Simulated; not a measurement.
The parent structure is BiOF (space group P4/nmm, No. 129; a = 3.737 Å, c = 6.163 Å).

Modification: a hydrostatic pressure of 5 GPa.

Levels (PAW): PBEsol (420 eV, no spin-orbit coupling); PBEsol+SOC (420 eV, noncollinear with spin-orbit coupling).

The geometry is relaxed with PBEsol.

| Property | Value |
|---|---|
| PBEsol width of the top valence band | 1.06 eV |
| PBEsol pressure | 4.99 GPa |
| PBEsol band gap | 3.31 eV |

With PBEsol+SOC at the same geometry, the width of the top valence band decreases by 0.027 eV to 1.04 eV; the pressure grows by 0.31 GPa, from 4.99 GPa to 5.30 GPa; the band gap decreases by 0.42 eV, from 3.31 eV to 2.89 eV.

Single points use the geometry relaxed with PBEsol. The spin-orbit shifts are approximate. With Bi present, leaving out spin-orbit coupling can change the band edges. Load acts through the strain it causes; cell and atoms are relaxed under it. No phonon test of stability was made. Competing high-pressure phases were not computed.
